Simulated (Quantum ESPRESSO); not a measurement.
# A self-consistent single point of CdNi3C (Pm-3m, 5 atoms in the cell) with Quantum ESPRESSO

Computed with LDA (PZ), GBRV 1.5 ultrasoft (LDA) pseudopotentials (plane waves; Quantum ESPRESSO).

This input was run:

```fortran
&CONTROL
 calculation = 'scf'
 prefix = 'CdNi3C'
 outdir = './tmp/'
 pseudo_dir = './'
 tprnfor = .true.
 tstress = .true.
/
&SYSTEM
 ibrav = 1
 A = 3.86616000
 nat = 5
 ntyp = 3
 ecutwfc = 50
 ecutrho = 400
 occupations = 'smearing'
 smearing = 'gauss'
 degauss = 0.019992
/
&ELECTRONS
 conv_thr = 1.0d-9
 mixing_beta = 0.7
/
ATOMIC_SPECIES
Cd   112.4140  cd_lda_v1.uspp.F.UPF
Ni    58.6934  ni_lda_v1.4.uspp.F.UPF
C     12.0110  c_lda_v1.2.uspp.F.UPF
ATOMIC_POSITIONS {angstrom}
Cd    1.93308000    1.93308000    1.93308000
Ni    1.93308000    0.00000000    0.00000000
Ni    0.00000000    1.93308000    0.00000000
Ni    0.00000000    0.00000000    1.93308000
C     0.00000000    0.00000000    0.00000000
K_POINTS {automatic}
6 6 6  0 0 0
```

Log, with long lists cut:

```
     G-vector sticks info
     --------------------
     sticks:   dense  smooth     PW     G-vecs:    dense   smooth      PW
     Sum        1693     853    261                52515    18805    3119

     bravais-lattice index     =            1
     lattice parameter (alat)  =       7.3060  a.u.
     unit-cell volume          =     389.9744 (a.u.)^3
     number of atoms/cell      =            5
     number of atomic types    =            3
     number of electrons       =        70.00
     number of Kohn-Sham states=           42
     kinetic-energy cutoff     =      50.0000  Ry
     charge density cutoff     =     400.0000  Ry
     scf convergence threshold =      1.0E-09
     mixing beta               =       0.7000
     number of iterations used =            8  plain     mixing
     Exchange-correlation= SLA  PZ   NOGX NOGC
                           (   1   1   0   0   0   0   0)

     crystal axes: (cart. coord. in units of alat)
               a(1) = (   1.000000   0.000000   0.000000 )
               a(2) = (   0.000000   1.000000   0.000000 )
               a(3) = (   0.000000   0.000000   1.000000 )

     reciprocal axes: (cart. coord. in units 2 pi/alat)
               b(1) = (  1.000000  0.000000  0.000000 )
               b(2) = (  0.000000  1.000000  0.000000 )
               b(3) = (  0.000000  0.000000  1.000000 )

     ./cd_lda_v1.uspp.F.UPF
     Pseudo is Ultrasoft + core correction, Zval = 12.0
     Using radial grid of  889 points,  6 beta functions with:
     Q(r) pseudized with  6 coefficients,  rinner =    1.000   1.000   1.000
                                                       1.000   1.000

     ./ni_lda_v1.4.uspp.F.UPF
     Pseudo is Ultrasoft + core correction, Zval = 18.0
     Using radial grid of  865 points,  6 beta functions with:
     Q(r) pseudized with 10 coefficients,  rinner =    0.980   0.980   0.980
                                                       0.980   0.980

     ./c_lda_v1.2.uspp.F.UPF
     Pseudo is Ultrasoft + core correction, Zval =  4.0
     Using radial grid of  721 points,  4 beta functions with:
     Q(r) pseudized with  8 coefficients,  rinner =    1.100   1.100   1.100

     atomic species   valence    mass     pseudopotential
     Cd               12.00   112.41400     Cd( 1.00)
     Ni               18.00    58.69340     Ni( 1.00)
     C                 4.00    12.01100     C ( 1.00)

     48 Sym. Ops., with inversion, found

   Cartesian axes

     site n.     atom                  positions (alat units)
         1        Cd     tau(   1) = (   0.5000000   0.5000000   0.5000000  )
         2        Ni     tau(   2) = (   0.5000000   0.0000000   0.0000000  )
         3        Ni     tau(   3) = (   0.0000000   0.5000000   0.0000000  )
         4        Ni     tau(   4) = (   0.0000000   0.0000000   0.5000000  )
         5        C      tau(   5) = (   0.0000000   0.0000000   0.0000000  )

     number of k points=    20  Gaussian smearing, width (Ry)=  0.0200
                       cart. coord. in units 2pi/alat
        k(    1) = (   0.0000000   0.0000000   0.0000000), wk =   0.0092593
        k(    2) = (   0.0000000   0.0000000   0.1666667), wk =   0.0555556
        k(    3) = (   0.0000000   0.0000000   0.3333333), wk =   0.0555556
   [... 17 lines left out ...]

     Dense  grid:    52515 G-vectors     FFT dimensions: (  48,  48,  48)

     Smooth grid:    18805 G-vectors     FFT dimensions: (  36,  36,  36)

     Initial potential from superposition of free atoms

     starting charge      63.4999, renormalised to      70.0000

     negative rho (up, down):  2.306E-02 0.000E+00

     Self-consistent Calculation

     iteration #  1     ecut=    50.00 Ry     beta= 0.70
     Davidson diagonalization with overlap
     ethr =  1.00E-02,  avg # of iterations =  4.5

     negative rho (up, down):  2.361E-02 0.000E+00

     total energy              =   -1075.67412880 Ry
     estimated scf accuracy    <     122.26798960 Ry

     iteration #  2     ecut=    50.00 Ry     beta= 0.70
     Davidson diagonalization with overlap
     ethr =  1.00E-02,  avg # of iterations =  4.1

     negative rho (up, down):  1.702E-02 0.000E+00

     total energy              =   -1133.00639054 Ry
     estimated scf accuracy    <     261.68108967 Ry

     iteration #  3     ecut=    50.00 Ry     beta= 0.70
     Davidson diagonalization with overlap
     ethr =  1.00E-02,  avg # of iterations =  4.2

     negative rho (up, down):  2.232E-02 0.000E+00

     total energy              =   -1155.53935633 Ry
     estimated scf accuracy    <      42.57001223 Ry

   [... 21 blocks of this kind left out ...]

     iteration # 25     ecut=    50.00 Ry     beta= 0.70
     Davidson diagonalization with overlap
     ethr =  6.45E-10,  avg # of iterations =  2.1

     negative rho (up, down):  2.156E-02 0.000E+00

     total energy              =   -1155.65624683 Ry
     estimated scf accuracy    <       0.00000002 Ry

     iteration # 26     ecut=    50.00 Ry     beta= 0.70
     Davidson diagonalization with overlap
     ethr =  3.22E-11,  avg # of iterations =  4.2

     negative rho (up, down):  2.156E-02 0.000E+00

     End of self-consistent calculation

          k = 0.0000 0.0000 0.0000 (  2325 PWs)   bands (ev):

   -87.0939 -87.0839 -87.0839 -48.3432 -48.3432 -48.3432 -47.7290 -47.7290
   -47.7290 -47.7228 -47.7228 -47.7228   2.1506   6.5845   6.5845   6.8582
     6.8582   6.8582   8.4251  11.9803  11.9803  11.9803  12.3095  12.3095
    12.3095  13.0516  13.0516  13.7047  13.7047  14.2075  14.2075  14.2075
    14.5750  14.5750  14.5750  14.8199  17.9099  20.0509  20.0509  20.0509
    21.1219  21.1219

          k = 0.0000 0.0000 0.1667 (  2325 PWs)   bands (ev):

   -87.0933 -87.0845 -87.0839 -48.3430 -48.3430 -48.3428 -47.7294 -47.7287
   -47.7287 -47.7233 -47.7233 -47.7228   2.3255   6.6131   6.6499   6.8495
     6.8495   6.8695   8.5013  11.1084  11.7130  11.7130  12.3059  12.4978
    12.4978  12.9076  13.1494  13.6982  13.8846  14.1347  14.1347  14.1856
    14.5752  14.7310  14.7584  14.7584  18.0692  19.1405  20.2307  20.2307
    21.1950  22.6723

   [... 18 blocks of this kind left out ...]

     the Fermi energy is    15.3088 ev

!    total energy              =   -1155.65624684 Ry
     estimated scf accuracy    <          1.5E-10 Ry
     smearing contrib. (-TS)   =      -0.00984147 Ry
     internal energy E=F+TS    =   -1155.64640537 Ry

     The total energy is F=E-TS. E is the sum of the following terms:
     one-electron contribution =    -681.66503413 Ry
     hartree contribution      =     388.00757581 Ry
     xc contribution           =    -147.83197156 Ry
     ewald contribution        =    -714.15697548 Ry

     convergence has been achieved in  26 iterations

     negative rho (up, down):  2.156E-02 0.000E+00

     Forces acting on atoms (cartesian axes, Ry/au):

     atom    1 type  1   force =     0.00000000    0.00000000    0.00000000
   [... zero for the other atoms too ...]

     Total force =     0.000000     Total SCF correction =     0.000000

     negative rho (up, down):  2.156E-02 0.000E+00
          total   stress  (Ry/bohr**3)                   (kbar)     P=     -145.34
  -0.00098797   0.00000000   0.00000000         -145.34        0.00        0.00
   0.00000000  -0.00098797   0.00000000            0.00     -145.34        0.00
   0.00000000   0.00000000  -0.00098797            0.00        0.00     -145.34

   JOB DONE.
```

The run converged in 26 iterations.

The starting cell comes from a database of computed structures (which also holds hypothetical and non-ambient phases and stackings), without a prior relaxation at this level. Spin polarisation is off. With a pressure of about -15 GPa the cell is away from its equilibrium volume at this level.

Cost on one core of a shared machine: roughly 2 min.
